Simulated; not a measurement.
MgO₂H₂ (P-3m1, No. 164), treated with revPBE (plane waves, PAW).

Numerical settings: plane-wave cutoff 520 eV, 12×12×8 k mesh (along the axes of the cell as run), Fermi–Dirac smearing 0.01 eV, scalar-relativistic PAW data made under PBE.

Computed at the level's own relaxed cell.

```
CELL_PARAMETERS angstrom
      1.61287    -2.79358     0.00000
      1.61287     2.79358     0.00000
      0.00000     0.00000     5.67938
ATOMIC_POSITIONS crystal
  Mg 0.00000 0.00000 0.00000
  H  0.33333 0.66667 0.35320
  H  0.66667 0.33333 0.64680
  O  0.33333 0.66667 0.18342
  O  0.66667 0.33333 0.81658
```

### Question
List the 11 lowest band energies at Γ above −25 eV (eV, relative to the valence band maximum), grouping those that round alike.

### Answer
At Γ: -17.83, -17.21, -6.30, -3.73, -0.53 (×2), 0.00 (×2), 3.59, 8.49, 10.05.

Note: the cell is over a tenth larger than the published one: the level's own overestimate first of all, though another phase or state, or a fault of the published cell, is possible.
